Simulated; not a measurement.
Start of a relaxation of ZnO-ML on MoS2 (MoS2 trigonal-prismatic (1H); with S of the lower layer towards O/Zn of the upper; ZnO-ML a predicted or substrate-bound sheet, here free; layers strained to one cell):

```
CELL_PARAMETERS angstrom
      3.15398     0.00000     0.00000
     -1.57699     2.73143     0.00000
      0.00000     0.00000    24.47000
ATOMIC_POSITIONS crystal
  S  0.66667 0.33333 0.36780
  Mo 0.33333 0.66667 0.43155
  S  0.66667 0.33333 0.49530
  Zn 0.66667 0.33333 0.63220
  O  0.00000 0.00000 0.63220
```

The numbers are results of PBE (plane waves to 420 eV, PAW), not measurements. Spin–orbit coupling is left out; the runs are not spin-polarised. Its k-point mesh 12×12×1, Fermi–Dirac width 0.01 eV. A dipole correction is on.

Without a dispersion term the force test is met over a range of spacings. Held fixed: the whole cell; free forces relaxed under 0.012 eV/Å.

Problem. What does it relax into, and how much energy is released?

Solution. The energy falls by 0.007 eV, and the end has space group P3m1, which the start had and the run cannot lower; the largest move of an atom within the cell is 0.202 Å (O5).

```
CELL_PARAMETERS angstrom
      3.15398     0.00000     0.00000
     -1.57699     2.73143     0.00000
      0.00000     0.00000    24.47000
ATOMIC_POSITIONS crystal
  S  0.66667 0.33333 0.36194
  Mo 0.33333 0.66667 0.42623
  S  0.66667 0.33333 0.49049
  Zn 0.66667 0.33333 0.63994
  O  0.00000 0.00000 0.64046
```
